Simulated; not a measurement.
## Ti: stress against strain

Ti (hcp, P6_3/mmc, 17.416 Å³/atom and stress up to 0.01 GPa in the relaxed cell, c along z) under a strain ε along a direction in the basal plane (axis x), the other axes held. PBE in a plane-wave DFT program (PAW, default set), 420 eV, 23×23×13 Γ-centred mesh, Fermi-Dirac smearing 0.10 eV; ions are relaxed, or left where forces stay under 0.02 eV/Å, within the symmetry of each cell. Stress is positive for a compressed cell.

Here s stands for strain and y for stress xx.

```csv
strain (%),stress xx (GPa)
-1.50,2.56
-1.00,1.66
-0.50,0.81
0.00,-0.01
0.50,-0.79
1.00,-1.54
1.50,-2.30
3.00,?
```

### Question
Using a straight line, estimate the missing y at s = 3.00 from the other rows, showing the fit.

### Answer
Means: s 0, y 0.056. About the means, the sum of products is -11.290 and the sum of squares of s is 7.0000; the slope is their ratio. Least squares gives y = 0.056 - 1.6129·s. Residuals (row less fit): 0.085, -0.009, -0.052, -0.066, -0.040, 0.017, 0.063; standard error 0.064 (degrees of freedom: 5). The slope gives the elastic constant C11 = about 160 GPa. At the withheld row, y = 0.056 - 1.6129 × 3.0 = -4.783 GPa. The calculation gives -4.34 GPa, 0.443 GPa above the prediction (6.4 % of the range of y in the table). The row lies outside the fitted rows, so this is an extrapolation. From the scatter of the fitted rows alone, a prediction at this place has a standard error of 0.099 GPa, so the miss is 4.5 times that.

A polynomial of degree 2 through the 12 other runs of the series gives -4.34 there, so most of the miss is curvature that the fit leaves out. In a metal these values are sensitive to mesh and smearing; energies are taken to zero smearing, stresses follow the free energy. The runs aren't spin-polarised. Rows are the converged runs of the series near zero and its far end; series whose fitted rows scatter by over a few per cent of the range, as at a crossing or softening among them, aren't shown in this form, nor equations of state whose B0' disagrees with the runs' pressures. Most that stay on the fit to the last digits aren't either.
